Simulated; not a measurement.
A run: ScBiO3 with a change (tensor shear ε_xz = +0.52 %); PBEsol/PAW, no spin-orbit coupling.

Input:

Input:
```yaml
crystal:
  lattice:
    - [2.8813124997, 1.6492108369, 4.7832265472]
    - [-2.8317214241, 1.6492108369, 4.7535187708]
    - [0.0247955378, -3.2984216738, 4.768372659]
  atoms:
    - { symbol: Sc, position: [0.2209219198, 0.2209219198, 0.2209219198] }
    - { symbol: Sc, position: [0.7209219198, 0.7209219198, 0.7209219198] }
    - { symbol: Bi, position: [0.002852433, 0.002852433, 0.002852433] }
    - { symbol: Bi, position: [0.502852433, 0.502852433, 0.502852433] }
    - { symbol: O, position: [0.4273581721, 0.8781117388, 0.0491857363] }
    - { symbol: O, position: [0.0491857363, 0.4273581721, 0.8781117388] }
    - { symbol: O, position: [0.8781117388, 0.0491857363, 0.4273581721] }
    - { symbol: O, position: [0.5491857363, 0.3781117388, 0.9273581721] }
    - { symbol: O, position: [0.3781117388, 0.9273581721, 0.5491857363] }
    - { symbol: O, position: [0.9273581721, 0.5491857363, 0.3781117388] }
basis: { ecutwfc: 420, ecutrho_ratio: 4, xc_grid: 2, fft_grid_basis: typed }
kpoints: { mp_grid: { grid: [7, 7, 7] } }
hamiltonian:
  xc: pbesol
  dispersion: none
  pseudopotentials: { kind: paw }
scf: { occupations: { method: fermi_dirac, width: 0.05 }, convergence: { dr2_threshold: 0.000000001 } }
relax: { f_tol: 0.005, max_steps: 50 }
output: { forces: true, stress: true }
checkpoint: { write: state.ck, write_every: 1000 }
```

Output (explanatory and most iteration lines left out):

```
Relaxation: its limit of steps is 50 (relax.max_steps)
Pseudopotential: Sc, paw, valence charge 11
Pseudopotential: Bi, paw, valence charge 15
Pseudopotential: O, paw, valence charge 6
Crystal: 10 atoms, lattice volume = 134.779 Å³
Basis set: ecut = 420 eV, 2673 PW (Γ), exchange–correlation on 80×80×80 points (8 copies of the dense FFT grid, shifted against one another)
Bands: 54, of which v1, the nominal top of the filled ones, is band 44 counted from 1 (43 counted from 0)
Symmetry: 1 space group operations
Space group: P1 (ITA 1), of the structure as read, at distance tolerance 5.1e-5 Å
k-points: 172 of 343 (time reversal used)
Functional: x = pbesol(κ = 0.804, μ = 0.12345679012345678), c = pbesol(β = 0.046)
SCF iter   1: F=—  HF=-32080.819399 eV  |F-HF|=—  |Δ(HF+E_count)|=         —  Δρ=1.71e-2  dr2=3.47e-1  ethr=1.77e-3  ⟨swp⟩=6.0  Hψ=37590  notcnv=0
SCF iter   2: F=—  HF=-32080.744195 eV  |F-HF|=—  |Δ(HF+E_count)|=   7.52e-2  Δρ=5.62e-3  dr2=2.89e-2  ethr=3.94e-4  ⟨swp⟩=2.2  Hψ=16381  notcnv=0  defer=388
SCF 1 converged in 10 iterations: F = -32080.737666 eV  dr2 = 8.36e-10
relax step   1: F+E_penalty+E_count = -32080.73766567 eV  Δ(F+E_penalty+E_count) = +0.000e0 eV  max|allowed force component| = 4.917e-2 eV/Å  Δτ_max = 0.0000 Å  (10 SCF iters, accepted)
Crystal: 10 atoms, lattice volume = 134.779 Å³
SCF iter   1: F=—  HF=-32080.738524 eV  |F-HF|=—  |Δ(HF+E_count)|=         —  Δρ=4.89e-4  dr2=1.65e-4  ethr=1.79e-7  ⟨swp⟩=2.0  Hψ=26185  notcnv=0  defer=370
SCF iter   2: F=—  HF=-32080.738504 eV  |F-HF|=—  |Δ(HF+E_count)|=   1.99e-5  Δρ=2.54e-4  dr2=5.11e-5  ethr=1.79e-7  ⟨swp⟩=2.0  Hψ=11325  notcnv=0  defer=370
SCF 2 converged in 7 iterations: F = -32080.738497 eV  dr2 = 6.76e-10
relax step   2: F+E_penalty+E_count = -32080.73849684 eV  Δ(F+E_penalty+E_count) = -8.312e-4 eV  max|allowed force component| = 3.054e-2 eV/Å  Δτ_max = 0.0065 Å  (7 SCF iters, accepted)
Crystal: 10 atoms, lattice volume = 134.779 Å³
SCF iter   1: F=—  HF=-32080.738936 eV  |F-HF|=—  |Δ(HF+E_count)|=         —  Δρ=4.51e-4  dr2=1.51e-4  ethr=1.53e-6  ⟨swp⟩=2.4  Hψ=19812  notcnv=0  defer=376
SCF iter   2: F=—  HF=-32080.738920 eV  |F-HF|=—  |Δ(HF+E_count)|=   1.64e-5  Δρ=2.55e-4  dr2=5.03e-5  ethr=1.71e-7  ⟨swp⟩=1.0  Hψ=10836  notcnv=0  defer=376
SCF 3 converged in 8 iterations: F = -32080.738911 eV  dr2 = 9.06e-11
relax step   3: F+E_penalty+E_count = -32080.73891067 eV  Δ(F+E_penalty+E_count) = -4.138e-4 eV  max|allowed force component| = 2.731e-2 eV/Å  Δτ_max = 0.0050 Å  (8 SCF iters, accepted)
Crystal: 10 atoms, lattice volume = 134.779 Å³
SCF iter   1: F=—  HF=-32080.738923 eV  |F-HF|=—  |Δ(HF+E_count)|=         —  Δρ=8.87e-4  dr2=8.05e-4  ethr=3.91e-6  ⟨swp⟩=2.0  Hψ=18664  notcnv=0  defer=375
SCF iter   2: F=—  HF=-32080.738737 eV  |F-HF|=—  |Δ(HF+E_count)|=   1.86e-4  Δρ=4.42e-4  dr2=1.79e-4  ethr=9.15e-7  ⟨swp⟩=2.5  Hψ=13691  notcnv=0  defer=375
SCF 4 converged in 9 iterations: F = -32080.738688 eV  dr2 = 5.10e-11
relax step   4: F+E_penalty+E_count = -32080.73868753 eV  Δ(F+E_penalty+E_count) = +2.231e-4 eV  max|allowed force component| = 6.910e-2 eV/Å  Δτ_max = 0.0081 Å  (9 SCF iters, rejected (line search))
Crystal: 10 atoms, lattice volume = 134.779 Å³
SCF iter   1: F=—  HF=-32080.739376 eV  |F-HF|=—  |Δ(HF+E_count)|=         —  Δρ=6.40e-4  dr2=4.80e-4  ethr=4.13e-6  ⟨swp⟩=2.0  Hψ=18029  notcnv=0  defer=376
SCF iter   2: F=—  HF=-32080.739256 eV  |F-HF|=—  |Δ(HF+E_count)|=   1.20e-4  Δρ=3.12e-4  dr2=9.26e-5  ethr=5.45e-7  ⟨swp⟩=2.8  Hψ=16347  notcnv=0  defer=376
SCF 5 converged in 8 iterations: F = -32080.739228 eV  dr2 = 5.39e-10
relax step   5: F+E_penalty+E_count = -32080.73922781 eV  Δ(F+E_penalty+E_count) = -3.171e-4 eV  max|allowed force component| = 1.111e-2 eV/Å  Δτ_max = 0.0041 Å  (8 SCF iters, accepted)
[...]
SCF 6 converged in 7 iterations: F = -32080.739302 eV  dr2 = 7.80e-10
relax step   6: F+E_penalty+E_count = -32080.73930182 eV  Δ(F+E_penalty+E_count) = -7.402e-5 eV  max|allowed force component| = 5.934e-4 eV/Å  Δτ_max = 0.0038 Å  (7 SCF iters, accepted)
SCF converged after 7 iterations
Free energy (F): -32080.739302 eV
Internal energy: -32080.739302 eV  (E = F + TS)
E sigma→0 (E₀):  -32080.739302 eV
Fermi energy:    11.318701 eV
--- Forces (eV/Å), atoms counted from 1 ---
  atom   1  Sc    -0.00007514    -0.00056438     0.00004968
  atom   2  Sc    -0.00007872     0.00059337     0.00007203
  atom   3  Bi     0.00012824     0.00043718    -0.00025582
  atom   4  Bi    -0.00007619    -0.00015756    -0.00002072
  atom   5  O     -0.00004216     0.00042469    -0.00042759
  atom   6  O      0.00030742     0.00000895     0.00017560
  atom   7  O     -0.00025368    -0.00011129     0.00039636
  atom   8  O     -0.00021269     0.00000357    -0.00044365
  atom   9  O     -0.00004905    -0.00048698     0.00052962
  atom  10  O      0.00035407    -0.00014832    -0.00007449
--- Stress (GPa, compression-positive) ---
        0.025166      -0.143222      -0.490775
       -0.143222       0.016270      -0.004960
       -0.490775      -0.004960       0.012522
  P = ⅓ Tr σ = 0.0180 GPa (0.180 kbar)
--- Relaxed structure (6 steps of the walk, 5 accepted, 0 SCFs on fresh bases) ---
  atoms:
    - { symbol: Sc, position: [0.2214398328542225, 0.2200897323321307, 0.22126117855706873] }
    - { symbol: Sc, position: [0.7217786012226847, 0.7203720095456341, 0.7206378452925528] }
    - { symbol: Bi, position: [0.005104797524623964, 0.0017130095594387821, 0.0017464236893515771] }
    - { symbol: Bi, position: [0.5040484076427173, 0.5006257256509558, 0.5038860118640196] }
    - { symbol: O, position: [0.42502105185593336, 0.878064470922878, 0.04939721938890418] }
    - { symbol: O, position: [0.04830913557582456, 0.42838126227816464, 0.8782501347772925] }
    - { symbol: O, position: [0.878131964110147, 0.049688242996446974, 0.4286950090183626] }
    - { symbol: O, position: [0.5485327576987895, 0.378203904620129, 0.9260629254516359] }
    - { symbol: O, position: [0.3782008319112305, 0.9297404067019359, 0.5488822529040318] }
    - { symbol: O, position: [0.9262926196038261, 0.5499812353922864, 0.3780409990567808] }
```

Spin-orbit coupling, missing from the scalar runs, can matter with Bi. The cells carry an imposed strain or load. Stability against distortions was not tested. The final runs are not spin-polarised. The cell was made from ScBiO₃ (space group R3c, No. 161; a cell from a computed database, its experimental status unchecked) by this change: tensor shear ε_xz = +0.52 %.
